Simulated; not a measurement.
Starting geometry of a relaxation of a model of amorphous Hf12Si12O48 on rock-salt TiN (001), as a machine-learned potential (CHGNet) left it. It is a model cell: composition and starting density were chosen by hand.

```
CELL_PARAMETERS angstrom
      9.00904     0.00000     0.00000
      0.00000     9.00904     0.00000
      0.00000     0.00000    20.58620
ATOMIC_POSITIONS crystal
  N  0.18053 0.16284 0.02122
  N  0.17853 0.49682 0.02047
  N  0.17677 0.83210 0.02085
  N  0.51168 0.16208 0.01930
  N  0.50432 0.50482 0.00908
  N  0.51329 0.83200 0.02032
  N  0.84761 0.15893 0.02158
  N  0.85357 0.48325 0.00004
  N  0.84526 0.83193 0.02362
  N  0.01149 0.99805 0.12254
  N  0.01079 0.33055 0.12237
  N  0.00949 0.66251 0.11962
  N  0.34486 0.99760 0.12291
  N  0.34558 0.33117 0.12095
  N  0.34418 0.66502 0.12203
  N  0.67790 0.99765 0.12131
  N  0.67818 0.33126 0.11742
  N  0.67833 0.66245 0.11833
  N  0.17577 0.16803 0.22800
  N  0.17713 0.49882 0.22529
  N  0.17533 0.83107 0.22595
  N  0.50827 0.16392 0.22649
  N  0.50975 0.49894 0.22313
  N  0.50851 0.83411 0.22692
  N  0.84358 0.16604 0.22905
  N  0.84242 0.49679 0.22286
  N  0.84159 0.83316 0.22729
  N  0.00431 0.00081 0.32854
  N  0.00862 0.34037 0.33955
  N  0.00318 0.66471 0.32502
  N  0.32980 0.00193 0.33455
  N  0.35348 0.33710 0.33156
  N  0.34614 0.66998 0.33233
  N  0.67330 0.00292 0.33022
  N  0.67343 0.32954 0.32421
  N  0.67350 0.66600 0.32096
  Ti 0.01265 0.99635 0.02508
  Ti 0.01852 0.32446 0.02547
  Ti 0.01265 0.66598 0.01954
  Ti 0.34717 0.99957 0.02590
  Ti 0.34171 0.32624 0.02389
  Ti 0.33456 0.67440 0.02500
  Ti 0.68354 0.99283 0.02102
  Ti 0.68402 0.31345 0.01808
  Ti 0.68076 0.67401 0.02165
  Ti 0.17846 0.16423 0.12574
  Ti 0.17716 0.49790 0.12301
  Ti 0.17646 0.83068 0.12462
  Ti 0.51264 0.16431 0.12311
  Ti 0.51125 0.49757 0.11939
  Ti 0.51176 0.83127 0.12363
  Ti 0.84404 0.16393 0.12453
  Ti 0.84423 0.49542 0.11936
  Ti 0.84484 0.83033 0.12415
  Ti 0.00799 0.99904 0.22672
  Ti 0.00858 0.33287 0.22687
  Ti 0.00630 0.66446 0.22395
  Ti 0.34121 0.99932 0.22757
  Ti 0.34591 0.33277 0.22578
  Ti 0.34457 0.66619 0.22556
  Ti 0.67663 0.99843 0.22568
  Ti 0.67616 0.33142 0.22303
  Ti 0.67653 0.66513 0.22169
  Ti 0.17280 0.17372 0.32680
  Ti 0.18062 0.50507 0.32163
  Ti 0.16363 0.83184 0.32468
  Ti 0.50864 0.16311 0.32598
  Ti 0.51675 0.50523 0.32324
  Ti 0.50699 0.83709 0.32544
  Ti 0.83897 0.16310 0.32857
  Ti 0.83455 0.49873 0.32487
  Ti 0.83456 0.82935 0.33143
  Hf 0.27037 0.99916 0.45072
  Hf 0.41996 0.56257 0.58532
  Hf 0.02600 0.29976 0.78540
  Hf 0.70875 0.97522 0.80058
  Hf 0.38920 0.34374 0.44587
  Hf 0.64361 0.98175 0.47455
  Hf 0.91088 0.60438 0.72942
  Hf 0.76917 0.64443 0.48910
  Hf 0.81648 0.18242 0.67840
  Hf 0.70849 0.79036 0.63384
  Hf 0.10487 0.78188 0.56813
  Hf 0.02583 0.41142 0.44634
  Si 0.59065 0.30394 0.85348
  Si 0.42063 0.96816 0.60217
  Si 0.41008 0.77650 0.83134
  Si 0.34010 0.67668 0.43608
  Si 0.16788 0.04118 0.68615
  Si 0.50017 0.53652 0.92708
  Si 0.93795 0.11964 0.52096
  Si 0.59209 0.44670 0.71477
  Si 0.83344 0.49749 0.91110
  Si 0.92136 0.81797 0.87506
  Si 0.18755 0.00935 0.83446
  Si 0.26770 0.59195 0.71502
  O  0.88864 0.77221 0.79804
  O  0.29952 0.67193 0.51962
  O  0.22701 0.64808 0.64089
  O  0.47937 0.80273 0.62752
  O  0.72558 0.96517 0.69637
  O  0.75719 0.84437 0.54334
  O  0.16473 0.96501 0.75826
  O  0.04534 0.97543 0.50478
  O  0.94780 0.66742 0.91882
  O  0.31476 0.70632 0.77107
  O  0.29197 0.93998 0.54710
  O  0.81034 0.12479 0.46152
  O  0.01690 0.28362 0.52157
  O  0.78155 0.92599 0.89264
  O  0.55451 0.04352 0.56210
  O  0.41620 0.49047 0.69159
  O  0.19076 0.79947 0.42260
  O  0.60533 0.42138 0.79257
  O  0.92033 0.69678 0.64280
  O  0.22169 0.51221 0.42618
  O  0.49419 0.55299 0.43512
  O  0.72783 0.32428 0.90804
  O  0.57297 0.80384 0.80357
  O  0.34239 0.06147 0.66147
  O  0.39300 0.66586 0.89588
  O  0.44864 0.37705 0.89393
  O  0.12728 0.50245 0.74465
  O  0.86660 0.14045 0.77887
  O  0.68167 0.60470 0.70163
  O  0.34511 0.93591 0.85618
  O  0.81995 0.47844 0.42671
  O  0.67025 0.59872 0.90960
  O  0.92453 0.45511 0.84282
  O  0.76546 0.81205 0.42520
  O  0.47885 0.13496 0.43931
  O  0.08318 0.92994 0.63779
  O  0.07589 0.19684 0.69256
  O  0.19822 0.21161 0.43102
  O  0.63545 0.59090 0.56628
  O  0.57377 0.13818 0.82770
  O  0.06921 0.92029 0.88059
  O  0.45889 0.84346 0.43906
  O  0.88072 0.39168 0.71300
  O  0.38499 0.37511 0.54077
  O  0.16967 0.18762 0.84133
  O  0.62582 0.30088 0.67196
  O  0.98439 0.62157 0.51205
  O  0.85626 0.11575 0.59079
```

Calculation: PBE, scalar-relativistic without spin-orbit coupling (plane waves to 420 eV, PAW). Sampling: a 2×2×1 Γ-centred mesh; Fermi-Dirac width 0.1 eV; no spin polarisation. The cell may change along c alone.

Bonds are counted up to N-N 1.70 Å, N-Ti 2.52 Å, N-Hf 2.71 Å, N-Si 2.18 Å, N-O 1.64 Å, Ti-Ti 3.12 Å, Ti-Hf 3.23 Å, Ti-Si 2.78 Å, Ti-O 2.49 Å, Hf-Hf 3.34 Å, Hf-Si 2.89 Å, Hf-O 2.80 Å, Si-Si 2.60 Å, Si-O 2.10 Å, O-O 1.58 Å. Two cations that share two anions don't count as bonded, nor two that share one unless they lie closer than Ti-Ti 3.04 Å, Ti-Hf 3.15 Å, Ti-Si 2.71 Å, Hf-Hf 3.25 Å, Hf-Si 2.81 Å, Si-Si 2.38 Å.

Q: What does the relaxation do?

A: The energy falls by 10 meV/atom in 25 steps, and the largest force component goes from 1.17 to 0.027 eV/Å. The run converged. The volume changes by -0.2 %, to 1667.6 Å³ (the energy change holds a step of up to some meV/atom where a fresh plane-wave basis is taken at the new cell). Stress components of up to 1.6 GPa stay. Mean coordination at one set of cut-offs (metal atoms count anions alone where O, N, F or Cl are present; crystal and film together): N 5.67 to 5.69, Ti 5.81 to 5.81, Hf 6.08 to 6.08, Si 4.25 to 4.25, O 2.69 to 2.67.

Q: Which 12 atoms move most, and how (Å, apart from the cell's own change and a common shift)?

A: 
| atom | dx | dy | dz |
|---|---|---|---|
| O123 | 0.88 | -0.82 | 0.58 |
| O97 | 0.67 | -0.58 | -0.26 |
| Hf79 | 0.61 | 0.06 | -0.61 |
| O99 | -0.17 | -0.54 | 0.58 |
| O129 | 0.25 | -0.45 | 0.62 |
| O110 | 0.41 | -0.22 | -0.53 |
| Si96 | 0.33 | -0.44 | 0.41 |
| O137 | 0.36 | -0.47 | -0.14 |
| Si94 | 0.33 | -0.35 | -0.33 |
| O132 | 0.45 | -0.35 | -0.03 |
| O115 | 0.05 | 0.20 | -0.52 |
| O139 | 0.54 | 0.07 | 0.04 |
